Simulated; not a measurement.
Start of a relaxation of (Si)7/(AlP)7 zinc blende (110) superlattice on Si +2.0%:

```
CELL_PARAMETERS angstrom
      3.94642     0.00000     0.00000
      0.00000     5.57670     0.00000
      0.00000     0.00000    26.87247
ATOMIC_POSITIONS crystal
  Si 0.00000 0.00000 0.00000
  Si 0.50000 0.25000 0.00000
  Si 0.50000 0.50000 0.07098
  Si 0.00000 0.75000 0.07098
  Si 0.00000 0.00000 0.14196
  Si 0.50000 0.25000 0.14196
  Si 0.50000 0.50000 0.21294
  Si 0.00000 0.75000 0.21294
  Si 0.00000 0.00000 0.28392
  Si 0.50000 0.25000 0.28392
  Si 0.50000 0.50000 0.35491
  Si 0.00000 0.75000 0.35491
  Si 0.00000 0.00000 0.42589
  Si 0.50000 0.25000 0.42589
  Al 0.50000 0.50000 0.49732
  P  0.00000 0.75000 0.49732
  Al 0.00000 0.00000 0.56919
  P  0.50000 0.25000 0.56919
  Al 0.50000 0.50000 0.64107
  P  0.00000 0.75000 0.64107
  Al 0.00000 0.00000 0.71294
  P  0.50000 0.25000 0.71294
  Al 0.50000 0.50000 0.78482
  P  0.00000 0.75000 0.78482
  Al 0.00000 0.00000 0.85670
  P  0.50000 0.25000 0.85670
  Al 0.50000 0.50000 0.92857
  P  0.00000 0.75000 0.92857
```

Method: PBE (plane waves to 420 eV, PAW). No spin–orbit coupling. Its k-point mesh 6×4×1, Fermi–Dirac width 0.01 eV.

Held fixed: cell quantities a, b, angles; free forces relaxed under 0.02 eV/Å.

What does it relax into, and how much energy is released?

The energy falls by 0.190 eV, and the end has space group Pmm2, which the start had and the run cannot lower.

```
CELL_PARAMETERS angstrom
      3.94642     0.00000     0.00000
      0.00000     5.57670     0.00000
      0.00000     0.00000    26.98454
ATOMIC_POSITIONS crystal
  Si 0.00000 0.98952 0.00056
  Si 0.50000 0.23377 0.99981
  Si 0.50000 0.48007 0.07137
  Si 0.00000 0.72620 0.07038
  Si 0.00000 0.98183 0.14160
  Si 0.50000 0.22839 0.14218
  Si 0.50000 0.48149 0.21294
  Si 0.00000 0.72814 0.21294
  Si 0.00000 0.98183 0.28429
  Si 0.50000 0.22839 0.28370
  Si 0.50000 0.48007 0.35452
  Si 0.00000 0.72620 0.35551
  Si 0.00000 0.98952 0.42533
  Si 0.50000 0.23377 0.42608
  Al 0.50000 0.51180 0.49718
  P  0.00000 0.76509 0.49750
  Al 0.00000 0.02329 0.56921
  P  0.50000 0.26960 0.57029
  Al 0.50000 0.52168 0.64158
  P  0.00000 0.76891 0.64094
  Al 0.00000 0.02148 0.71294
  P  0.50000 0.26860 0.71294
  Al 0.50000 0.52168 0.78431
  P  0.00000 0.76891 0.78495
  Al 0.00000 0.02329 0.85668
  P  0.50000 0.26960 0.85559
  Al 0.50000 0.51180 0.92870
  P  0.00000 0.76509 0.92839
```
